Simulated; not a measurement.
Si on the Ti site in metastable TiSi2 (Cmcm) (start: the Ti site; 144-site cell, 3×3×4 shifted sampling), Si-rich (Δμ(Si) = 0.00 eV, Δμ(Ti) = -1.70 eV; only phases computed here count, gases as isolated molecules at 0 K). Calculation: PBE, PAW (plane waves to 420 eV). In charge state 0 (not spin-polarised) the formation energy is 2.64 eV. The crystal has 2.32 × 10^22 Ti sites per cm³.

**Question.** Estimate the equilibrium concentration at 1300 K in the dilute limit, leaving out vibrational entropy and degeneracy.

**Answer.** kT = 0.1120 eV; c = N exp(−E_f / kT) = 2.32 × 10^22 × exp(−23.6) ≈ 1 × 10^12 cm^-3. An error of 0.2 eV in E_f moves this by a factor of 6.
